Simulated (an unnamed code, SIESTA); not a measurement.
**One structure in several programs: BaCdSbF (P4/nmm, 8 atoms in the cell)**

Self-consistent single point.

```yaml
crystal:
  lattice:
    - [4.63263, 0.00000, 0.00000]
    - [0.00000, 4.63263, 0.00000]
    - [0.00000, 0.00000, 9.80636]
  atoms:
    - { symbol: Ba, position: [0.00000, 0.50000, 0.64049] }
    - { symbol: Ba, position: [0.50000, 0.00000, 0.35951] }
    - { symbol: Cd, position: [0.50000, 0.50000, 0.00000] }
    - { symbol: Cd, position: [0.00000, 0.00000, 0.00000] }
    - { symbol: Sb, position: [0.00000, 0.50000, 0.18461] }
    - { symbol: Sb, position: [0.50000, 0.00000, 0.81539] }
    - { symbol: F, position: [0.50000, 0.50000, 0.50000] }
    - { symbol: F, position: [0.00000, 0.00000, 0.50000] }
```

Shared settings, as the unnamed code writes them: kpoints.mp_grid.grid = 3 3 2; magnetization.spin_orbit = true; scf.occupations.method = fermi_dirac; scf.occupations.width = 0.01 eV. Potentials and cutoffs stand in the table.

```json
[
 {"code": "SIESTA", "model": "GGA PBEsol with spin-orbit coupling, numerical atomic orbitals DZP, PseudoDojo PBEsol fully relativistic norm-conserving potentials (rewritten from UPF to PSML)", "pressure (GPa)": "–", "largest force (eV/Å)": "0.325", "cutoff": "grid 300 Ry"},
 {"code": "unnamed code", "model": "PBEsol with spin-orbit coupling, PAW files made with PBE", "pressure (GPa)": "-2.20", "largest force (eV/Å)": "0.083", "cutoff": "default"}
]
```

Size of the force on each atom (eV/Å): Sizes of forces hide their directions.

```csv
code,Ba1,Ba2,Cd3,Cd4,Sb5,Sb6,F7,F8
SIESTA,0.325,0.325,0.000,0.000,0.136,0.136,0.000,0.000
unnamed code,0.006,0.006,0.000,0.000,0.083,0.083,0.000,0.000
```

A dash marks a value that a program does not give, or that is left out as unsure. The unnamed code's pressure is given without the Pulay correction for its finite plane-wave basis; with it, the pressure is -2.10 GPa.

The spread over the programs that give each value: largest force within 0.242 eV/Å.

SIESTA uses small atom-centred bases, whose incompleteness enters pressures, forces and empty levels differently from a plane-wave cutoff.

The shared mesh is coarse (it stands for a supercell whose shortest vector is 14 Å), so the values are not converged in it.

The starting cell comes from a database of computed structures (which also holds hypothetical and non-ambient phases and stackings), without a prior relaxation at this level.

Keys are those of the unnamed code.
